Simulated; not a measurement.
# Ti–O bond length (Å) in related cells

A. BaTiO3 (cubic perovskite, Pm-3m)
B. BaTiO3 (P4mm)
C. BaTiO3 (Amm2)
D. BaTiO3 (R3m)

Computed with an electronic-structure code (plane waves, PAW), the program's default PAW set. Each column's cells are at rest at that level. Cells are local rest points, mostly with their start's symmetry. Atoms count as bonded under 1.18 times the sum of their covalent radii (1.35 for H and a metal); two metal atoms count in their first shell alone, and not where both have two or more other neighbours (but for close pairs of Ga, In, Hg or Tl). Mean, with the range where bonds differ.

| cell | r2SCAN (own geometry) |
|---|---|
| A | 1.997 |
| B | 2.014 (1.821 to 2.291) |
| C | 2.017 (1.852 to 2.208) |
| D | 2.017 (1.872 to 2.163) |

With r2SCAN (own geometry) the value is lowest for A and highest for C and D.

The program is a first-principles code.
